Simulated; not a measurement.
# BeO: response to strain

Take BeO in the wurtzite structure (space group P6_3mc, No. 186) as the base.

```
BeO
1.0
    2.71181     0.00000     0.00000
   -1.35591     2.34850     0.00000
    0.00000     0.00000     4.40456
Be O
2 2
Direct
  0.66667   0.33333   0.00149
  0.33333   0.66667   0.50149
  0.66667   0.33333   0.62371
  0.33333   0.66667   0.12371
```

Cartesian axes are those of the cell as printed.

Strains are applied to the cell and any free atomic positions relax.

Computed with PBE, PAW, 420 eV (no spin-orbit coupling).

Candidates:
(a) strain tensor (xx, yy, zz, yz, xz, xy) = (+1.45, −0.36, −0.48, −0.25, −0.63, −0.22) %
(b) isotropic strain +2.78 %
(c) isotropic strain −0.91 %
(d) isotropic strain +3.99 %

Notes on the quantities. energy relative to the base: free energy F.

Task: Order them by energy relative to the base, highest first.

Result: (d) isotropic strain +3.99 % (+59 meV/atom), (b) isotropic strain +2.78 % (+30 meV/atom), (c) isotropic strain −0.91 % (+3.5 meV/atom), (a) strain tensor (xx, yy, zz, yz, xz, xy) = (+1.45, −0.36, −0.48, −0.25, −0.63, −0.22) % (+2.4 meV/atom)

No phonon test of stability was made.
